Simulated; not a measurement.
Stackings of Hf-slab on WS2

Shifts are of the upper layer in fractions of its own cell; each row is held in its registry by symmetry or ends near it. The vacuum step is the top level less the bottom one. Sheets (WS2 trigonal-prismatic (1H); layers strained to one cell).

Levels used, each named beside its values: PBE+D3(BJ) (plane waves to 420 eV, PAW); PBE (plane waves to 420 eV, PAW); r2SCAN (plane waves to 500 eV, PAW). Geometries and values that name no level are of the first. Spin–orbit coupling is left out; with elements this heavy it can move edges by tenths of an eV. A dipole correction is on.

```csv
registry and contact,space group,spacing (Å),energy over the lowest (meV/Å²),vacuum step (eV)
"antiparallel, shifted by (1/3,2/3), started at 2.9 Å; facing atoms over hollows or bridges",P3m1,2.16,67.9,-0.21
"antiparallel, shifted by (2/3,1/3), started at 2.9 Å; facing atoms over hollows or bridges",P3m1,1.79,11.9,-0.02
"parallel, no shift, started at 2.9 Å; facing atoms over hollows or bridges",P3m1,1.81,0.0,-0.04
"parallel, shifted by (1/3,2/3), started at 2.9 Å; facing Hf atop S",P3m1,(withheld),(withheld),-0.16
"parallel, shifted by (2/3,1/3), started at 2.9 Å; facing atoms over hollows or bridges",P3m1,2.08,72.4,-0.25
```

**Question.** Complete the blanks.

**Answer.** 
- parallel, shifted by (1/3,2/3), started at 2.9 Å; facing Hf atop S, spacing (Å): 2.64
- parallel, shifted by (1/3,2/3), started at 2.9 Å; facing Hf atop S, energy over the lowest (meV/Å²): 57.7
